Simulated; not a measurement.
```
CELL_PARAMETERS angstrom
      0.00000     3.28462     3.28462
      3.28462     0.00000     3.28462
      3.28462     3.28462     0.00000
ATOMIC_POSITIONS crystal
  Te 0.00000 0.00000 0.00000
  Pb 0.50000 0.50000 0.50000
```

Spin-orbit coupling is not included. The cell is fixed at its relaxed static size. Melting and transitions to other phases are not modelled. An odd repeat of the supercell leaves out some zone-boundary points, where instabilities often lie.

Question: Is this phase dynamically stable in the harmonic approximation, and at 300, 600 K by the stochastic self-consistent harmonic approximation in a 3×3×3 supercell, PBE? Give the softest mode in each case.

Answer: Harmonic: softest mode 5 cm⁻¹ at q = (0.00, 0.00, 0.00), so only marginally stable at the wave vectors of the supercell: an optical mode this close to zero can change sign with the k-mesh, the lattice constant or the functional. 300 K: stable, softest second derivative of the free energy 25 cm⁻¹ (error under 1) at q = (0.00, 0.33, 0.33), at 0.7 GPa in this cell. 600 K: stable, softest second derivative of the free energy 24 cm⁻¹ (error under 1) at q = (0.00, 0.33, 0.33), at 1.2 GPa in this cell. The verdict is statistical, holds for these wave vectors and this fixed cell alone, and errs towards stability where frames are few. Wave vectors are fractions of the primitive cell's reciprocal vectors.
